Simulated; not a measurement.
# NbAs: alloy series

Start from NbAs (space group I4_1md, No. 109).

```xyz
4
Lattice="-1.7368 1.7368 5.8744 1.7368 -1.7368 5.8744 1.7368 1.7368 -5.8744" Properties=species:S:1:pos:R:3 pbc="T T T"
Nb     0.0000     0.0000    11.7357
Nb     0.0000     1.7368     2.9241
As     0.0000     0.0000     4.9005
As     1.7368     0.0000     1.9633
```

The other end (x = 1) is TaAs (space group I4_1md, No. 109): 17.59 Å³/atom, gap zero.

Ta replaces a fraction x of Nb; each row is one arrangement (x, atoms in the cell, starting space group or random), fully relaxed.

Level of theory: PBE (PAW; 420 eV plane waves; no spin-orbit coupling).

Candidates:
(a) x(Ta) = 0.5, 8 atoms, Pmm2
(b) x(Ta) = 0.167, 12 atoms, P1
(c) x(Ta) = 0.833, 12 atoms, Cm

Before the change:

Volume per atom: 17.72 Å³

**Question.** Order them by volume per atom, lowest first.

**Answer.** (c) x(Ta) = 0.833, 12 atoms, Cm (17.61 Å³), (a) x(Ta) = 0.5, 8 atoms, Pmm2 (17.66 Å³), (b) x(Ta) = 0.167, 12 atoms, P1 (17.70 Å³)

These are small ordered cells, not random alloys; other orderings at the same x differ. With Ta present, leaving out spin-orbit coupling can change the band edges. Whether these cells are dynamically stable was not tested. The final runs are not spin-polarised. A zero or small gap of TaNbAs2, NbAs, TaAs and TaNb5As6 can be the functional's error rather than a property of the material.
